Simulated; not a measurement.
**BaTiO3: response to strain**

Base system: BaTiO3 in the cubic perovskite structure (space group Pm-3m, No. 221; a = 3.9699 Å). Axes: x, y, z lie along the cube axes.

Strains are applied to the cell and any free atomic positions relax.

Calculations: PBEsol, no spin-orbit coupling.

Notes on the quantities. pressure: mean of the normal stresses, compression positive; energy relative to the base: free energy F.

| change | pressure | energy relative to the base | gap character | band gap |
|---|---|---|---|---|
| base | -0.01 GPa | 0 meV/atom | – | 1.82 eV |
| tensor shear ε_xy = +1.33 % | 0.06 GPa | +3.4 meV/atom | indirect, T → Γ | 1.74 eV |
| tensor shear ε_xy = +0.33 % | 0.00 GPa | +0.2 meV/atom | indirect, T → Γ | 1.80 eV |
| tensor shear ε_xy = +1.00 % | 0.03 GPa | +1.9 meV/atom | indirect, T → Γ | 1.76 eV |
| tensor shear ε_xy = +0.67 % | 0.01 GPa | +0.8 meV/atom | indirect, T → Γ | 1.78 eV |
| tensor shear ε_xy = +1.67 % | 0.10 GPa | +5.5 meV/atom | direct at Γ | 1.72 eV |
| tensor shear ε_xy = +2.00 % | 0.15 GPa | +7.8 meV/atom | direct at Γ | 1.68 eV |

No phonon test of stability was made. The final runs are not spin-polarised. Many cubic perovskites are stable only at high temperature; tilts and polar distortions were not tested. This is not the structure that BaTiO3 has at room temperature and ambient pressure. k-point labels follow each cell's own Brillouin zone.
